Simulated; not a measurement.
Some atoms of an NVE trajectory of PbTiO3 (tetragonal perovskite), cell Ti18Pb18O54, started from the crystal [in the run: it stayed crystalline; mean temperature 309 K (target 300 K); density 7.00 g/cm³, volume +14 % from the start crystal's; cell edges -1, -1, +17 % from the start crystal's; besides heat or pressure, so large a change may be the level's miss, or another phase or state]; time step 1.5 fs, velocity Verlet. These are PBE (plane waves, PAW) values and carry that method's errors. On the run's last frame a denser k-mesh moved the forces by 0.015 eV/Å rms, the static pressure by -0.11 GPa and the free energy by -4 meV/atom, which is about how far such values are converged.

```
atom  mass (u)                 x y z (Å)                      v (Å/fs)                 F (eV/Å)
----  --------  ------------------------  ----------------------------  -----------------------
Pb15   207.200  0.02624 3.96605 -0.26394   -0.000992 0.000186 0.000644    -0.1747 0.3478 0.3113
O16     15.999   1.66763 6.04051 5.58673   0.007429 0.005303 -0.003088   0.6277 -0.4855 -0.1971
Pb25   207.200  -0.05186 7.85319 0.07578  -0.000197 -0.000733 0.000099    0.2717 0.0203 -0.3863
O33     15.999  5.75691 -0.03934 2.97240   0.003918 -0.000456 0.003072   -0.2857 -0.0255 0.2935
Ti49    47.867   5.78003 5.77379 7.45238  -0.000283 0.000531 -0.001405    0.1966 0.2380 -0.8556
O52     15.999   3.81921 9.60840 3.24708  0.005403 -0.002743 -0.001449  -0.3381 -0.4615 -0.0303
Ti54    47.867   5.59661 9.54174 2.61072   0.000023 0.000258 -0.001237    1.1054 0.4475 -1.7074
Ti89    47.867   9.55585 9.52441 7.51499   0.001481 -0.003365 0.002806     0.5742 0.9401 0.2472
```

**Question.** Give their positions one step later.

**Answer.** x' = x + vΔt + FΔt²/(2m), with 1 eV/(Å·u) = 0.0096485 Å/fs².
| atom | x' y' z' (Å) |
|---|---|
| Pb15 | 0.02474 3.96634 -0.26295 |
| O16 | 1.67920 6.04814 5.58197 |
| Pb25 | -0.05214 7.85209 0.07591 |
| O33 | 5.76259 -0.04005 2.97721 |
| Ti49 | 5.77965 5.77465 7.45008 |
| O52 | 3.82708 9.60397 3.24489 |
| Ti54 | 5.59689 9.54223 2.60847 |
| Ti89 | 9.55820 9.51957 7.51926 |
